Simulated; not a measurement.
hcp Ti (1 0 0) on rutile TiO2 (1 0 0) (film strained to the substrate, faces as cut)

A periodic stack without vacuum, hcp Ti (1 0 0) on rutile TiO2 (1 0 0) (film strained to the substrate, faces as cut): substrate slab Ti12O24, film Ti16, surface cells [[-1, 1], [-1, -1]] and [[1, 1], [-1, 1]], film strained by -0.2 and +0.9 %, faces O/O and Ti/Ti as cut (like faces can put a slab off its formula).

The start was prepared with a machine-learned potential, and the result is one local minimum, with the in-plane cell held and forces under 0.04 eV/Å; the film can end far from its bulk form.

Method: PBE (plane waves to 420 eV, PAW). Spin–orbit coupling is left out; the runs are not spin-polarised; PBE gaps are too small against experiment. Its k-point mesh 5×5×1, Fermi–Dirac width 0.05 eV.

```
Quantity                                                                                    Value
--------------------------------------------------------------------------------  ---------------
interface area                                                                            27.5 Å²
period                                                                                    25.74 Å
gaps between the outermost planes at the two interfaces                           1.32 and 1.31 Å
O–Ti contacts across the interfaces within 1.22 times the sum of covalent radii    8, mean 2.01 Å
Ti–Ti contacts across the interfaces within 1.22 times the sum of covalent radii   4, mean 2.78 Å
```

```yaml
crystal:
  lattice:
    - [5.50820, -0.00028, 0.07845]
    - [2.31935, 4.99648, 0.05229]
    - [0.11583, -0.93732, 25.73638]
  atoms:
    - { symbol: Ti, position: [0.49872, 0.53879, 0.15428] }
    - { symbol: Ti, position: [0.99872, 0.03879, 0.15428] }
    - { symbol: Ti, position: [0.51433, 0.02444, 0.06734] }
    - { symbol: Ti, position: [0.01433, 0.52444, 0.06734] }
    - { symbol: O, position: [0.34766, 0.34285, 0.01822] }
    - { symbol: O, position: [0.84766, 0.84285, 0.01822] }
    - { symbol: O, position: [0.34333, 0.89279, 0.18568] }
    - { symbol: O, position: [0.84333, 0.39279, 0.18568] }
    - { symbol: O, position: [0.64941, 0.17580, 0.11564] }
    - { symbol: O, position: [0.14941, 0.67580, 0.11564] }
    - { symbol: O, position: [0.14183, 0.16031, 0.09259] }
    - { symbol: O, position: [0.64183, 0.66031, 0.09259] }
    - { symbol: Ti, position: [0.47241, 0.57007, 0.33257] }
    - { symbol: Ti, position: [0.97241, 0.07007, 0.33257] }
    - { symbol: Ti, position: [0.48646, 0.05517, 0.24392] }
    - { symbol: Ti, position: [0.98646, 0.55517, 0.24392] }
    - { symbol: O, position: [0.33942, 0.39589, 0.20747] }
    - { symbol: O, position: [0.83942, 0.89589, 0.20747] }
    - { symbol: O, position: [0.31319, 0.92317, 0.36916] }
    - { symbol: O, position: [0.81319, 0.42317, 0.36916] }
    - { symbol: O, position: [0.62458, 0.21145, 0.29903] }
    - { symbol: O, position: [0.12458, 0.71145, 0.29903] }
    - { symbol: O, position: [0.12812, 0.20773, 0.27757] }
    - { symbol: O, position: [0.62812, 0.70773, 0.27757] }
    - { symbol: Ti, position: [0.44277, 0.59963, 0.50921] }
    - { symbol: Ti, position: [0.94277, 0.09963, 0.50921] }
    - { symbol: Ti, position: [0.45658, 0.08310, 0.42225] }
    - { symbol: Ti, position: [0.95658, 0.58310, 0.42225] }
    - { symbol: O, position: [0.31008, 0.42727, 0.39089] }
    - { symbol: O, position: [0.81008, 0.92727, 0.39089] }
    - { symbol: O, position: [0.26008, 0.93241, 0.55859] }
    - { symbol: O, position: [0.76008, 0.43241, 0.55859] }
    - { symbol: O, position: [0.57863, 0.22703, 0.48387] }
    - { symbol: O, position: [0.07863, 0.72703, 0.48387] }
    - { symbol: O, position: [0.09395, 0.23436, 0.46103] }
    - { symbol: O, position: [0.59395, 0.73436, 0.46103] }
    - { symbol: Ti, position: [0.36827, 0.39100, 0.67339] }
    - { symbol: Ti, position: [0.86827, 0.89100, 0.67339] }
    - { symbol: Ti, position: [0.53748, 0.72433, 0.60989] }
    - { symbol: Ti, position: [0.03748, 0.22433, 0.60989] }
    - { symbol: Ti, position: [0.09015, 0.66803, 0.77133] }
    - { symbol: Ti, position: [0.59015, 0.16803, 0.77133] }
    - { symbol: Ti, position: [0.34182, 0.91745, 0.70700] }
    - { symbol: Ti, position: [0.84182, 0.41745, 0.70700] }
    - { symbol: Ti, position: [0.82832, 0.93137, 0.87007] }
    - { symbol: Ti, position: [0.32832, 0.43137, 0.87007] }
    - { symbol: Ti, position: [0.07772, 0.18042, 0.80577] }
    - { symbol: Ti, position: [0.57772, 0.68042, 0.80577] }
    - { symbol: Ti, position: [0.64102, 0.12207, 0.96725] }
    - { symbol: Ti, position: [0.14102, 0.62207, 0.96725] }
    - { symbol: Ti, position: [0.80127, 0.45845, 0.90387] }
    - { symbol: Ti, position: [0.30127, 0.95845, 0.90387] }
```
